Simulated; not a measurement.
# Mo under a change: Li interstitial (started 1.59 Å from the nearest host atom), start without symmetry

Base system: a 12-atom supercell of Mo in the bcc (W type) structure (space group Im-3m, No. 229; a = 3.1506 Å) at its relaxed geometry.

The change: one Li atom is added in an open site, starting 1.59 Å from the nearest host atom, atoms relaxed at fixed cell.

All numbers come from r2SCAN (PAW, no spin-orbit coupling). Settings: 7×7×5 k-points, 0.05 eV Fermi–Dirac smearing.

The pressure goes up from 0.3 GPa to 17.0 GPa and the largest displacement of a host atom from its site in the perfect cell amounts to 0.55 Å. The final site of the added atom comes out as 14 Mo at 1.92–3.47 Å.

Final structure:

```
LiMo12
1.0
   -3.15061     3.15061     3.15061
    3.15061    -3.15061     3.15061
    4.72591     4.72591    -1.57530
Mo Li
12 1
Cartesian
 -0.24884  -0.29028   0.40509
  1.66129  -1.58644   1.64039
  1.60470  -1.52970   4.79113
  0.08616   0.04560   3.23249
  1.59016   1.54960   1.59459
  3.13489   3.09424   0.17205
  3.22221  -0.02537   3.18656
  4.76538   1.59647   1.62577
  0.01473   3.18178   3.18659
  1.63716   4.72440   1.62583
  1.92611   1.88486   4.42127
  3.26765   3.22690   3.07929
  0.83670   0.79991  -0.73684
```

The cell is small, so the values are those of an ordered compound at a high defect concentration; dilute-limit values will differ. The added atom started at a general position without symmetry and relaxed to a site midway between two Mo atoms, where the structure has space group C2/m. All final runs are without spin polarisation. The defect cell is not spin-polarised.
